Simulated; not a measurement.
Consider SrTiO3 in the cubic perovskite structure (space group Pm-3m, No. 221; a = 3.936 Å).

Computed with Kohn–Sham DFT with the PBE functional, run with PAW and 420 eV plane waves, scalar-relativistic without spin-orbit coupling.

Strains are applied to the cell and any free atomic positions relax.

One change was made to it. Results:

| quantity | base | after |
|---|---|---|
| smallest direct gap | 2.20 eV | 2.17 eV |
| pressure | 0.01 GPa | -2.93 GPa |
| energy relative to the base (free energy F) | 0 meV/atom | +2.1 meV/atom |

Which of these changes matches the shifts?
(A) isotropic strain +2.40 %
(B) isotropic strain +0.60 %
(C) isotropic strain +1.20 %

B, isotropic strain +0.60 %. For comparison, the energy relative to the base in the other runs: isotropic strain +2.40 % gives +31 meV/atom; isotropic strain +1.20 % gives +8.0 meV/atom.

No phonon test of stability was made. All final runs are without spin polarisation. Many cubic perovskites are stable only at high temperature; tilts and polar distortions were not tested.
